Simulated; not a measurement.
Consider this model of amorphous In6Ga12Zn6O33. The frame is taken from the quench, at a set temperature of 300 K (mean kinetic temperature of the stretch 310 K), run with the CHGNet potential and a short-range wall. O atoms were pushed apart under 1.9 Å during the dynamics, to hinder bonds among them. The volume is set by the preparation, not predicted. It is a model cell: composition and starting density were chosen by hand, and all elements were melted together. The stretch lasted under a few ps.

```yaml
crystal:
  lattice:
    - [8.88261, 0.00000, 0.00000]
    - [0.00000, 8.88261, 0.00000]
    - [0.00000, 0.00000, 8.88261]
  atoms:
    - { symbol: In, position: [0.96061, 0.15414, 0.80626] }
    - { symbol: In, position: [0.37960, 0.24852, 0.47473] }
    - { symbol: In, position: [0.89033, 0.60982, 0.02473] }
    - { symbol: In, position: [0.49166, 0.96472, 0.29870] }
    - { symbol: In, position: [0.23167, 0.39804, 0.93094] }
    - { symbol: In, position: [0.07454, 0.04545, 0.49670] }
    - { symbol: Ga, position: [0.63923, 0.91928, 0.91104] }
    - { symbol: Ga, position: [0.98947, 0.69237, 0.38640] }
    - { symbol: Ga, position: [0.06643, 0.78047, 0.76514] }
    - { symbol: Ga, position: [0.30807, 0.07371, 0.94016] }
    - { symbol: Ga, position: [0.15782, 0.85481, 0.15929] }
    - { symbol: Ga, position: [0.02864, 0.34294, 0.28776] }
    - { symbol: Ga, position: [0.54447, 0.57664, 0.97525] }
    - { symbol: Ga, position: [0.76095, 0.90869, 0.58444] }
    - { symbol: Ga, position: [0.67362, 0.58864, 0.30532] }
    - { symbol: Ga, position: [0.59788, 0.28586, 0.80127] }
    - { symbol: Ga, position: [0.70832, 0.22960, 0.43738] }
    - { symbol: Ga, position: [0.38729, 0.86443, 0.64928] }
    - { symbol: Zn, position: [0.66689, 0.25483, 0.11149] }
    - { symbol: Zn, position: [0.35378, 0.59472, 0.26430] }
    - { symbol: Zn, position: [0.56317, 0.57244, 0.59663] }
    - { symbol: Zn, position: [0.21851, 0.52485, 0.59868] }
    - { symbol: Zn, position: [0.83003, 0.96811, 0.21313] }
    - { symbol: Zn, position: [0.93435, 0.42814, 0.64202] }
    - { symbol: O, position: [0.13322, 0.17839, 0.98382] }
    - { symbol: O, position: [0.33884, 0.98035, 0.48260] }
    - { symbol: O, position: [0.58974, 0.78371, 0.60981] }
    - { symbol: O, position: [0.70449, 0.99857, 0.40442] }
    - { symbol: O, position: [0.33092, 0.95870, 0.12841] }
    - { symbol: O, position: [0.71684, 0.46927, 0.47842] }
    - { symbol: O, position: [0.38864, 0.48693, 0.46721] }
    - { symbol: O, position: [0.45268, 0.95817, 0.83221] }
    - { symbol: O, position: [0.15077, 0.35126, 0.71159] }
    - { symbol: O, position: [0.26555, 0.71434, 0.71554] }
    - { symbol: O, position: [0.95560, 0.81417, 0.55811] }
    - { symbol: O, position: [0.05713, 0.46231, 0.11021] }
    - { symbol: O, position: [0.18361, 0.70800, 0.30552] }
    - { symbol: O, position: [0.02782, 0.49831, 0.44678] }
    - { symbol: O, position: [0.69438, 0.72622, 0.95849] }
    - { symbol: O, position: [0.89238, 0.21594, 0.56949] }
    - { symbol: O, position: [0.83324, 0.72271, 0.25463] }
    - { symbol: O, position: [0.54009, 0.22405, 0.30499] }
    - { symbol: O, position: [0.36071, 0.55687, 0.04835] }
    - { symbol: O, position: [0.16988, 0.22403, 0.37526] }
    - { symbol: O, position: [0.65975, 0.48030, 0.11923] }
    - { symbol: O, position: [0.55655, 0.20186, 0.62562] }
    - { symbol: O, position: [0.79475, 0.98403, 0.77439] }
    - { symbol: O, position: [0.44111, 0.24552, 0.95543] }
    - { symbol: O, position: [0.64937, 0.02115, 0.08389] }
    - { symbol: O, position: [0.02862, 0.97019, 0.28108] }
    - { symbol: O, position: [0.12798, 0.98867, 0.72001] }
    - { symbol: O, position: [0.79124, 0.29475, 0.90258] }
    - { symbol: O, position: [0.84527, 0.23984, 0.25999] }
    - { symbol: O, position: [0.52383, 0.73164, 0.31354] }
    - { symbol: O, position: [0.95033, 0.59738, 0.77676] }
    - { symbol: O, position: [0.04776, 0.79925, 0.98821] }
    - { symbol: O, position: [0.53773, 0.49286, 0.79013] }
```

The numbers are results of PBE, scalar-relativistic without spin-orbit coupling (plane waves to 420 eV, PAW), not measurements. Sampling: the zone centre alone; Fermi-Dirac width 0.02 eV; no spin polarisation.

Problem. What static pressure (without the ions' kinetic part) does the frame have on this sampling and cutoff?

Solution. 3.36 GPa

Problem. Give the DFT forces beside those of the CHGNet potential, and the mean absolute difference of the components.

Solution. 
| atom | Fx | Fy | Fz | Fx CHGNet | Fy CHGNet | Fz CHGNet |
|---|---|---|---|---|---|---|
| In1 | 0.36 | 0.29 | 1.18 | 0.30 | 0.16 | 0.91 |
| In2 | -0.63 | 0.37 | 0.18 | -0.62 | 0.09 | 0.19 |
| In3 | 0.65 | -0.45 | -0.78 | 0.53 | -0.32 | -0.78 |
| In4 | 0.47 | -0.10 | -0.94 | 0.39 | -0.01 | -0.79 |
| In5 | -0.38 | 0.00 | 0.98 | -0.43 | -0.06 | 0.82 |
| In6 | 0.56 | -0.06 | -0.77 | 0.39 | 0.07 | -0.49 |
| Ga7 | 0.91 | -0.34 | -0.84 | 0.73 | -0.14 | -0.82 |
| Ga8 | 0.93 | 0.10 | 0.24 | 0.77 | -0.01 | 0.25 |
| Ga9 | -0.33 | -0.20 | 0.55 | -0.20 | -0.31 | 0.56 |
| Ga10 | 1.20 | -0.14 | 1.15 | 0.97 | -0.35 | 0.88 |
| Ga11 | -0.39 | 0.28 | -0.19 | -0.33 | 0.25 | -0.24 |
| Ga12 | -0.96 | 0.68 | -0.94 | -0.83 | 0.49 | -0.66 |
| Ga13 | 1.02 | 0.85 | -0.37 | 0.84 | 0.70 | -0.52 |
| Ga14 | -1.00 | -1.10 | 0.00 | -0.90 | -0.77 | -0.05 |
| Ga15 | 0.06 | -0.18 | 0.02 | 0.01 | -0.17 | 0.07 |
| Ga16 | 0.08 | 0.80 | 1.69 | 0.14 | 0.75 | 1.52 |
| Ga17 | 1.38 | 0.50 | 0.39 | 1.20 | 0.38 | 0.29 |
| Ga18 | 1.49 | 0.50 | -0.04 | 1.14 | 0.36 | 0.02 |
| Zn19 | 0.27 | -0.16 | -0.15 | 0.29 | -0.23 | -0.16 |
| Zn20 | 0.45 | -0.60 | 0.35 | 0.52 | -0.59 | 0.28 |
| Zn21 | -0.04 | -0.12 | -0.44 | -0.14 | -0.07 | -0.38 |
| Zn22 | 0.16 | 0.47 | -0.42 | 0.12 | 0.38 | -0.31 |
| Zn23 | -0.68 | 0.57 | -0.30 | -0.61 | 0.46 | -0.35 |
| Zn24 | -0.49 | 0.38 | -0.40 | -0.46 | 0.14 | -0.37 |
| O25 | -0.31 | -0.41 | -0.73 | -0.03 | -0.25 | -0.57 |
| O26 | -0.40 | 0.76 | 0.34 | -0.32 | 0.63 | 0.45 |
| O27 | -0.38 | 0.96 | 0.66 | -0.17 | 0.92 | 0.64 |
| O28 | 0.84 | 0.32 | 0.99 | 0.83 | 0.22 | 1.08 |
| O29 | -0.24 | 0.31 | -1.12 | -0.33 | 0.27 | -1.06 |
| O30 | -0.03 | -0.23 | -0.86 | 0.00 | -0.19 | -0.84 |
| O31 | -0.21 | 0.00 | 0.00 | -0.11 | 0.08 | -0.05 |
| O32 | -1.28 | -0.17 | -0.71 | -1.08 | -0.04 | -0.62 |
| O33 | 0.53 | -0.24 | 0.56 | 0.19 | -0.26 | 0.45 |
| O34 | -0.81 | -1.07 | -0.37 | -0.77 | -0.83 | -0.32 |
| O35 | -0.44 | 0.38 | -0.34 | -0.27 | 0.35 | -0.36 |
| O36 | -0.01 | -0.34 | 0.17 | -0.04 | -0.26 | 0.15 |
| O37 | -1.03 | 1.05 | 0.02 | -1.23 | 1.05 | 0.00 |
| O38 | 0.12 | -0.29 | 0.15 | 0.21 | -0.30 | 0.02 |
| O39 | -1.04 | -0.01 | -0.21 | -0.78 | -0.06 | -0.09 |
| O40 | 0.17 | -0.62 | 0.47 | 0.10 | -0.43 | 0.45 |
| O41 | 0.26 | -0.66 | -0.46 | 0.32 | -0.54 | -0.31 |
| O42 | -0.66 | -0.51 | 0.03 | -0.47 | -0.29 | 0.11 |
| O43 | -1.45 | 0.35 | 0.43 | -1.21 | 0.26 | 0.40 |
| O44 | 0.72 | 0.01 | 0.20 | 0.57 | 0.27 | 0.06 |
| O45 | 1.03 | 0.01 | 0.98 | 0.97 | 0.23 | 1.01 |
| O46 | 0.39 | -0.34 | -1.68 | 0.38 | -0.32 | -1.48 |
| O47 | -0.55 | -0.46 | 0.44 | -0.54 | -0.41 | 0.25 |
| O48 | 0.01 | 0.13 | -0.81 | -0.03 | 0.22 | -0.65 |
| O49 | 1.06 | 0.43 | 1.79 | 0.73 | 0.28 | 1.56 |
| O50 | -0.07 | -0.67 | -0.44 | 0.09 | -0.65 | -0.33 |
| O51 | -0.07 | 0.39 | 0.76 | -0.05 | 0.28 | 0.76 |
| O52 | -1.08 | -0.19 | -0.80 | -1.02 | -0.31 | -0.68 |
| O53 | 0.10 | 0.30 | 0.43 | 0.19 | 0.32 | 0.31 |
| O54 | -0.28 | -0.82 | -0.62 | -0.03 | -0.88 | -0.69 |
| O55 | 0.15 | 0.44 | 0.97 | 0.12 | 0.62 | 0.83 |
| O56 | -0.06 | 0.11 | -0.31 | 0.02 | -0.02 | -0.28 |
| O57 | -0.12 | -1.25 | -0.10 | -0.04 | -1.15 | -0.07 |
(forces in eV/Å)
Mean absolute difference 0.107 eV/Å against an r.m.s. DFT component of 0.64 eV/Å.
